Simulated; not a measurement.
Tunnelling through a barrier is set by its complex band structure: the current falls as exp(−2κd) with the smallest κ.

Data:

```xyz
4
Lattice="2.5539 0.0000 0.0000 -1.2770 2.2118 0.0000 0.0000 0.0000 4.1000" Properties=species:S:1:pos:R:3 pbc="T T T"
B      1.2770     0.7373     4.0989
B      0.0000     1.4745     2.0489
N      1.2770     0.7373     2.5637
N      0.0000     1.4745     0.5137
```

Space group of this cell: P6_3mc, wurtzite. The cell is strained (lengths along the current scaled by 0.97, ions clamped); by r2SCAN its mean pressure is 7.9 GPa.

Transport runs along the normal of the first two printed cell vectors, the (001) (indices of the unstrained crystal) plane of the conventional cell.

The gap is the functional's own. No spin-orbit coupling. Mid-gap values are interpolated on the energy grid.

Compute, with r2SCAN, the band gap and the smallest decay constant κ at mid-gap.

Gap 5.83 eV on a 18×18×8 mesh; κ = 0.41 1/Å, at the zone centre.
